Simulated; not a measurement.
## A computed series for InSe: point defects

Base system: an 8-atom supercell of InSe in the beta-GaS type structure (space group P6_3/mmc, No. 194; a = 4.0320 Å, c = 16.7626 Å; layered, stacked along the Cartesian z axis) at its relaxed geometry.

One neutral defect a cell, atoms relaxed at fixed cell.

Level of theory: PBE-D3(BJ), PAW, 420 eV (no spin-orbit coupling), earlier PAW set.

```tsv
case	pressure	largest displacement of a host atom from its site in the perfect cell
perfect supercell	0.0 GPa	–
Se vacancy, symmetric start	-0.7 GPa	0.51 Å
In on a Se site (antisite), symmetric start	0.2 GPa	0.25 Å
H interstitial (started 2.71 Å from the nearest host atom), symmetric start	-0.7 GPa	0.03 Å
```

The magnetic state is the one reached from the starting moments; the real material's order can differ, and small cells can't hold many antiferromagnetic ones. In so small a cell the defect repeats every few ångströms: this is an ordered compound, not a dilute defect. The mesh was chosen for an insulator and is coarse for the gapless case. The defect started on the symmetric site and kept its symmetry, so it may sit on a saddle. Starting moments died away, wholly or in part, for In on a Se site (antisite); another magnetic solution may exist. The program warned that a D3 coordination switch lies within reach, so dispersion energies are less smooth here.
